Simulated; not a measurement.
A calculation on Al₄C₃ (R-3m, No. 166) returned lattice constant a 3.312 Å, lattice parameter c 24.772 Å.

Question: Which level of theory produced these numbers?
(A) LDA
(B) PBE0
(C) r²SCAN-D4
(D) PBE

Answer: A, LDA

The others give: PBE0 3.331 Å, 24.926 Å; r²SCAN-D4 3.329 Å, 24.880 Å; PBE 3.355 Å, 25.123 Å.

Unless a cell is named, each level is at its own relaxed cell (LDA 11.20, PBE 11.66, PBE0 11.40, r²SCAN-D4 11.37 Å³/atom).

The program's density-functional and Hartree–Fock values are scalar-relativistic unless marked +SOC, with PAW data made under PBE.
